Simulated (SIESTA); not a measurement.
## Short convergence ladders for Sn (I4_1/amd, 2 atoms in the cell)

```
Sn
1.0
   -2.92374     2.92374     1.59477
    2.92374    -2.92374     1.59477
    2.92374     2.92374    -1.59477
Sn
2
Direct
  0.25000   0.75000   0.50000
  0.00000   0.00000   0.00000
```

Base method: GGA PBE, numerical atomic orbitals DZP, PseudoDojo PBE standard norm-conserving potentials (rewritten from UPF to PSML) (SIESTA).

Base settings: XC.functional = GGA; XC.authors = PBE; potentials = PseudoDojo PBE standard; PAO.BasisSize = DZP; PAO.EnergyShift = 0.01 Ry; MeshCutoff = 400 Ry; kgrid.MonkhorstPack = 6 6 6; OccupationFunction = MP; OccupationMPOrder = 0; ElectronicTemperature = 100 meV.

Core times come from one kind of shared machine, to one figure; runs under 30 s give none.

**The force threshold of a relaxation**

On Sn (Imma, 2 atoms in the cell): one atom moved by 0.15 angstrom.

In this ladder: MD.TypeOfRun = CG; MD.Steps = 40.

The mesh stays at the base's, so the ladder's end is converged at best in this setting alone.

Only quantities that move along the ladder and can be compared are tabulated.

| MD.MaxForceTol | free energy less the last step's (meV/atom) | largest force left (eV/Å) | relaxation steps | core time / last (rough) |
|---|---|---|---|---|
| 0.2 eV/Ang | 3.09 | 0.0710 | 1 | 0.3 |
| 0.1 eV/Ang | 3.09 | 0.0710 | 1 | 0.3 |
| 0.05 eV/Ang | 0.00 | 0.0011 | 2 | 0.4 |
| 0.03 eV/Ang | 0.00 | 0.0011 | 2 | 0.4 |
| 0.02 eV/Ang | 0.00 | 0.0011 | 2 | 0.3 |
| 0.01 eV/Ang | 0.00 | 0.0011 | 2 | 0.3 |
| 0.005 eV/Ang | 0.00 | 0.0011 | 2 | 0.5 |
| 0.002 eV/Ang | 0.00 | 0.0011 | 2 | 0.3 |
| 0.001 eV/Ang | 0.00 | 0.0004 | 6 | 1 |

Coarsest MD.MaxForceTol that holds the free energy within 0.1 meV/atom of the last step, with all finer ones: 0.05 eV/Ang, at about 0.4 of the last step's time; the step before is off by 3.1 meV/atom.

Coarsest MD.MaxForceTol that holds the largest force left within 0.005 eV/Å of the last step, with all finer ones: 0.05 eV/Ang, at about 0.4 of the last step's time; the step before is off by 0.071 eV/Å.

Two neighbours can agree and both be off: 0.2 eV/Ang and 0.1 eV/Ang differ by 0.00 meV/atom in the free energy, yet lie about 3.1 meV/atom from the last step.

**The size of a vacancy's supercell**

On Sn (I4_1/amd, 4 atoms in the cell), and larger cells.

Steps: 2 x 1 x 1 supercell, one Sn atom taken out, nothing relaxed; 2 x 2 x 1 supercell, one Sn atom taken out, nothing relaxed; and so on, with the mesh thinned in proportion.

Only quantities that move along the ladder and can be compared are tabulated.

| atoms | unrelaxed vacancy energy (eV) | core time / last (rough) |
|---|---|---|
| 4 | 0.996 | 0.3 |
| 8 | 0.841 | 0.4 |
| 16 | 0.598 | 1 |

Smallest size that holds the unrelaxed vacancy energy within 0.1 eV: not settled: the last two steps still differ by 0.24 eV, over half the tolerance, so the ladder does not show it.

On the base run: the starting cell has typed, rounded lattice constants, without a prior relaxation at this level. Its lattice was rescaled by up to half a per cent. Values carry the incompleteness of an atom-centred basis.
